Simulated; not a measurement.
How far PBE and PBEsol part for ZnGeP2, Ge → Te

Start from ZnGeP2 in the chalcopyrite structure (space group I-42d, No. 122; a = 5.4999 Å, c = 10.8444 Å).

(Cell as relaxed with PBE.)

Levels (PAW): PBE (420 eV, scalar-relativistic without spin-orbit coupling); PBEsol (420 eV, no spin-orbit coupling).

Each level relaxes its own structure.

```
base                      PBE    PBEsol
-------------------  --------  --------
volume per atom      20.50 Å³  19.69 Å³
lattice parameter a   5.500 Å   5.424 Å
```

Perturbation: full substitution Ge → Te, then cell and atoms are relaxed.

```
quantity                           PBE  PBEsol
-----------------------------  -------  ------
c/a ratio                        2.149       ?
shortest interatomic distance  2.402 Å       ?
```

### Question
Predict the PBEsol column.

### Answer

- c/a ratio, PBEsol: 2.204
- shortest interatomic distance, PBEsol: 2.356 Å

PBE's c/a ratio lies 0.055 below PBEsol's; PBE's shortest interatomic distance lies 0.046 Å above PBEsol's (1.9 %). Neither level is exact; PBEsol is the comparison here, not a measurement.

No phonon test of stability was made. As relaxed here, ZnTeP2 is a hypothetical phase, not in the database extracts checked. The final runs are not spin-polarised.
